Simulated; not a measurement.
# HgTe under a change: isotropic strain +5.69 %

Consider HgTe in the zinc blende structure (space group F-43m, No. 216; a = 6.510 Å).

One thing is altered: every lattice vector is stretched by 5.69 %, atoms relaxed at fixed cell.

All numbers come from PBEsol/PAW, no SOC. Settings: 9×9×9 k-points, 0.05 eV Fermi–Dirac smearing.

- Volume per atom: 40.71 Å³ (base 34.48 Å³)
- Space group: F-43m (No. 216) (base F-43m (No. 216))
- Shortest interatomic distance: 297.9 pm (base 281.9 pm)
- Energy relative to the base (free energy F): +105 meV/atom
- Band gap: zero (base zero)

The mesh was chosen for an insulator and is coarse for the gapless case. With Hg and Te present, leaving out spin-orbit coupling can change the band edges. Whether these cells are dynamically stable was not tested. All final runs are without spin polarisation. The zero gap of unstrained HgTe is a property of the material: it is a semimetal with inverted bands, whose highest filled and lowest empty levels meet at Γ by symmetry.
